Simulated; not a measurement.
**Carrier properties of GaP under load (space group R3m)**

Here is the system:

```
GaP
1.0
   -0.02468     2.70666     2.70666
    2.70666    -0.02468     2.70666
    2.70666     2.70666    -0.02468
Ga P
1 1
Direct
  0.99937   0.99937   0.99937
  0.25063   0.25063   0.25063
```

All values below come from r2SCAN with spin-orbit coupling, rigid bands (plane waves, PAW). Condition of this run: uniaxial stress along [111] of 2 GPa (compression positive) (the target of the relaxation). Cell: cell and atoms relaxed with r2SCAN, then loaded as said.

```json
{
  "band_gap": "1.74 eV",
  "electron conductivity mass (300 K, dilute)": "0.34 mₑ",
  "hole conductivity mass (300 K, dilute)": "0.37 mₑ",
  "effective density of states N_c (300 K)": "4.2e19 cm⁻³",
  "effective density of states N_v (300 K)": "9.4e18 cm⁻³",
  "density_of_states_mass_electrons": "1.42 mₑ",
  "density_of_states_mass_holes": "0.52 mₑ",
  "Seebeck coefficient, n-type 1e19 cm⁻³, 300 K": "-339 μV/K",
  "best n-type power factor at 300 K for τ = 10 fs (along a cube axis, not the stress axis [111]; densities from 1e16 to 1e21 cm⁻³ tried, whether or not they can be reached)": "19.1 μW/(cm·K²) at 1e20 cm⁻³",
  "Seebeck coefficient, p-type 1e19 cm⁻³, 300 K": "264 μV/K",
  "best p-type power factor at 300 K for τ = 10 fs (along a cube axis, not the stress axis [111]; densities from 1e16 to 1e21 cm⁻³ tried, whether or not they can be reached)": "14.0 μW/(cm·K²) at 3e20 cm⁻³"
}
```

Rigid bands; masses and Seebeck coefficients take one relaxation time τ for all states and one kind of carrier; polarons and phonon drag are left out.
